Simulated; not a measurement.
rock salt LiBr, (001) cell, strained to CdS (held in plane at the lattice of CdS): strain -0.27 and -0.27 % in plane, +0.25 % along the normal after relaxing.

```yaml
crystal:
  lattice:
    - [3.88570, 0.00000, 0.00000]
    - [0.00000, 3.88570, 0.00000]
    - [0.00000, 0.00000, 5.52382]
  atoms:
    - { symbol: Li, position: [0.00000, 0.00000, 0.00000] }
    - { symbol: Br, position: [0.50000, 0.50000, 0.00000] }
    - { symbol: Li, position: [0.50000, 0.50000, 0.50000] }
    - { symbol: Br, position: [0.00000, 0.00000, 0.50000] }
```

Methods: PBE (plane waves to 420 eV, PAW); HSE06 (plane waves to 420 eV, PAW). Geometries and values that name no level are of the first. No spin–orbit coupling; PBE gaps are too small against experiment. Its k-point mesh 8×8×6, Fermi–Dirac width 0.01 eV. HSE06 ran on meshes of its own (5×5×4); its edges and gaps are taken over the mesh and over extra points off it, mostly where PBE has its edges.

All levels ran on one geometry.

```json
[
 {"level": "PBE", "mesh": "8×8×6", "gap (eV)": "4.92", "valence edge over the mean potential (eV)": "0.75", "conduction edge (eV)": "5.67"},
 {"level": "HSE06", "mesh": "5×5×4", "gap (eV)": "[?]", "valence edge over the mean potential (eV)": "[?]", "conduction edge (eV)": "[?]"}
]
```

Fill in the missing entries.


- HSE06, gap (eV): 6.14
- HSE06, valence edge over the mean potential (eV): -0.09
- HSE06, conduction edge (eV): 6.05
